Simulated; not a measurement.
**Sb2S3 (model structure, started from the A-La2O3 type, P-3m1, No. 164, 5 atoms in the cell): properties by level of theory**

```json
[
 {"level (code)": "PBE", "lattice constant a (Å)": "3.929", "c axis length (Å)": "10.329", "formation enthalpy (eV/atom)": "-0.220"},
 {"level (code)": "PBEsol", "lattice constant a (Å)": "3.868", "c axis length (Å)": "9.474", "formation enthalpy (eV/atom)": "-0.247"},
 {"level (code)": "PBE-D3(BJ)", "lattice constant a (Å)": "3.879", "c axis length (Å)": "9.299", "formation enthalpy (eV/atom)": "-0.269"}
]
```

The program's density-functional and Hartree–Fock values are scalar-relativistic unless marked +SOC, with PAW data made under PBE.

The computed numbers hold no vibrational or temperature effects.

A model structure was made by putting elements into a prototype or built by hand; it is no filed structure, need not be a known phase, and can be a saddle point held by its symmetry.

The program is an electronic-structure code.
